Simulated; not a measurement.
## Report: zincblende CdTe (F-43m), hydrostatic pressure

Cell and atoms are relaxed with PBEsol to each stress (compression positive); bands and masses by r2SCAN with spin-orbit coupling, rigid bands (plane waves, PAW).

```cif
data_CdTe
_chemical_formula_sum 'Cd1 Te1'
_space_group_name_H-M_alt 'P 1'
_space_group_IT_number 1
_cell_length_a 4.58863
_cell_length_b 4.58863
_cell_length_c 4.58863
_cell_angle_alpha 60.000
_cell_angle_beta 60.000
_cell_angle_gamma 60.000
loop_
_space_group_symop_operation_xyz
  'x, y, z'
loop_
_atom_site_label
_atom_site_type_symbol
_atom_site_fract_x
_atom_site_fract_y
_atom_site_fract_z
_atom_site_occupancy
Cd1 Cd 0.00000 0.00000 0.00000 1
Te1 Te 0.25000 0.25000 0.25000 1
```

```csv
stress (GPa),ln(V/V₀) (%),gap (eV),mean mₑ*
-1.50,4.00,0.878,0.093
-1.00,2.57,0.923,0.095
-0.50,1.26,0.966,0.097
0,0,1.006,0.099
0.50,-1.17,1.042,0.101
1.00,-2.29,1.080,0.102
2.00,-4.35,1.145,0.105
3.00,-6.25,1.206,0.108
```

 Masses are conductivity masses at 300 K in electron masses, harmonic means over x, y and z.

Problem. Estimate the bulk modulus from the two loads next to zero.

Solution. B ≈ −Δp/Δln V = 1.00 GPa/2.43 % = 41 GPa (PBEsol), a mean over this interval.

Problem. How fast does the gap move on either side of zero load?

Solution. Under tension, (0.966 − 1.006) eV over -0.50 GPa = 80 meV/GPa, or about -3.2 eV per unit ln V; under compression, (1.080 − 1.006) eV over 1.00 GPa = 74 meV/GPa, or about -3.2 eV per unit ln V. The two slopes part by 6 meV/GPa; gaps are resolved to about 0.01 eV, which allows 30 meV/GPa, so these rows don't tell them apart.

Masses are those of dilute carriers in rigid bands with one relaxation time, without polarons. Third decimals of gaps are kept for the arithmetic. Every relaxation keeps the zincblende phase (space group F-43m under this load), so a transition, a distortion that breaks the symmetry or fracture can't show.
